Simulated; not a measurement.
Start of a relaxation of zinc blende ZnSe, (110) cell, strained to GaAs -2.0% (held in plane at the lattice of GaAs strained by -2 %) (the substrate's cell is 0.1 % off cubic on its mesh, so the two in-plane strains differ):

```xyz
4
Lattice="3.9829 0.0000 0.0000 0.0000 5.6269 0.0000 0.0000 0.0000 4.1091" Properties=species:S:1:pos:R:3 pbc="T T T"
Zn     0.0000     0.0000     0.0000
Se     1.9914     1.4067     0.0000
Zn     1.9914     2.8135     2.0545
Se     0.0000     4.2202     2.0545
```

Calculation: PBE (plane waves to 420 eV, PAW). Scalar-relativistic, without spin–orbit coupling. Its k-point mesh 8×6×8, Fermi–Dirac width 0.01 eV.

Held fixed: cell quantities a, b, angles; free forces relaxed under 0.01 eV/Å.

Task: What does it relax into, and how much energy is released?

Result: The energy falls by 0.005 eV, and the end has space group Imm2, which the start had and the run cannot lower.

```xyz
4
Lattice="3.9829 0.0000 0.0000 0.0000 5.6269 0.0000 0.0000 0.0000 4.1097" Properties=species:S:1:pos:R:3 pbc="T T T"
Zn     0.0000    -0.0154     0.0000
Se     1.9914     1.4221     0.0000
Zn     1.9914     2.7981     2.0549
Se     0.0000     4.2356     2.0549
```
